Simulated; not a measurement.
**AlP: 5 layers**

The parent structure is AlP in the zinc blende structure (space group F-43m, No. 216; a = 5.479 Å). Axes: x, y, z lie along the cube axes.

One thing is altered: a free-standing slab of 5 layers (10 atoms, 2 a layer) is cut normal to [110], with 15 Å of vacuum and the in-plane cell held at bulk.

Computed with r2SCAN, no SOC. Settings: 9×6×1 k-points, 0.05 eV Fermi–Dirac smearing, for the changed cell.

- Layer's space group (with vacuum): Pmm2 (No. 25)
- Shortest interatomic distance: 2.312 Å (base 2.372 Å)
- Band gap: 1.39 eV (base 1.93 eV)
- Gap character: indirect, Γ → X
- Smallest direct gap: 1.61 eV (base 3.91 eV)
- Valence-band top at Γ (three highest levels, from the VBM): 0.00, -0.18, -0.25 eV (base 0.00, 0.00, 0.00 eV)
- Excess energy per area of both faces (slab less bulk energy over the cell's area: twice a surface energy): 2.08 J/m²
- Thickness between the outermost nuclei: 8.08 Å

Slab and bulk use different k-meshes, which limits the precision of the excess energy. Whether these cells are dynamically stable was not tested. k-point labels follow each cell's own Brillouin zone.
